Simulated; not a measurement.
Band-edge transport in semiconductors and insulators: SnS₂ (P-3m1) under several functionals (unnamed code with spin-orbit coupling). The PBE cell:

```
CELL_PARAMETERS angstrom
      3.66916     0.00000     0.00000
     -1.83458     3.17759     0.00000
      0.00000     0.00000     5.80816
ATOMIC_POSITIONS crystal
  Sn 0.00000 0.00000 0.00000
  S  0.33333 0.66667 0.25454
  S  0.66667 0.33333 0.74546
```

| Functional | cell relaxed with | volume (Å³/atom) | band gap | electron conductivity mass | hole conductivity mass | Seebeck coefficient, n-type 1e19 cm⁻³ |
|---|---|---|---|---|---|---|
| PBE | PBE+d3bj | 22.57 | 1.23 eV | 0.42 mₑ | 0.87 mₑ | -347 μV/K |
| PBEsol | PBEsol+d3bj | 21.15 | 0.95 eV | 0.34 mₑ | 0.65 mₑ | -322 μV/K |
| r2SCAN | r2SCAN+d4 | 23.27 | (withheld) | (withheld) | (withheld) | (withheld) |

Problem. Given the cheaper levels, estimate the r2SCAN row.

Solution. 
- r2SCAN, band gap: 1.79 eV
- r2SCAN, electron conductivity mass: 0.48 mₑ
- r2SCAN, hole conductivity mass: 1.35 mₑ
- r2SCAN, Seebeck coefficient, n-type 1e19 cm⁻³: -371 μV/K

For the band gap, PBE gives 1.23 eV and r2SCAN 1.79 eV: PBE lies 32 % below.

The PBE and r2SCAN rows stand on cells whose volumes differ by 3.0 %, so the difference holds the effect of the cell as well as that of the functional.

Masses are for dilute carriers at 300 K, harmonic means over directions unless an axis is named. Seebeck coefficients are for the stated density at 300 K, with one relaxation time for all states and whether or not that doping can be reached.
